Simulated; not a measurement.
## Carrier properties of BeSe under load (space group F-43m)

Here is the system:

```
CELL_PARAMETERS angstrom
      0.00000     2.56042     2.56042
      2.56042     0.00000     2.56042
      2.56042     2.56042     0.00000
ATOMIC_POSITIONS crystal
  Be 0.00000 0.00000 0.00000
  Se 0.25000 0.25000 0.25000
```

Computed with r2SCAN with spin-orbit coupling, rigid bands (plane waves, PAW). Condition of this run: hydrostatic pressure 2 GPa (the target of the relaxation). Cell: cell and atoms relaxed with r2SCAN, then loaded as said.

| Quantity | Value |
|---|---|
| band gap | 2.93 eV |
| electron conductivity mass (300 K, dilute) | 0.35 mₑ |
| hole conductivity mass (300 K, dilute) | 0.57 mₑ |
| effective density of states N_c (300 K) | 1.9e19 cm⁻³ |
| effective density of states N_v (300 K) | 2.4e19 cm⁻³ |
| density-of-states mass, electrons | 0.84 mₑ |
| density-of-states mass, holes | 0.97 mₑ |
| Seebeck coefficient, n-type 1e19 cm⁻³, 300 K | -271 μV/K |
| best n-type power factor at 300 K for τ = 10 fs (best axis; densities from 1e16 to 1e21 cm⁻³ tried, whether or not they can be reached) | 8.5 μW/(cm·K²) at 1e20 cm⁻³ |
| Seebeck coefficient, p-type 1e19 cm⁻³, 300 K | 292 μV/K |
| best p-type power factor at 300 K for τ = 10 fs (best axis; densities from 1e16 to 1e21 cm⁻³ tried, whether or not they can be reached) | 7.2 μW/(cm·K²) at 1e20 cm⁻³ |

Rigid bands; masses and Seebeck coefficients take one relaxation time τ for all states and one kind of carrier; polarons and phonon drag are left out.
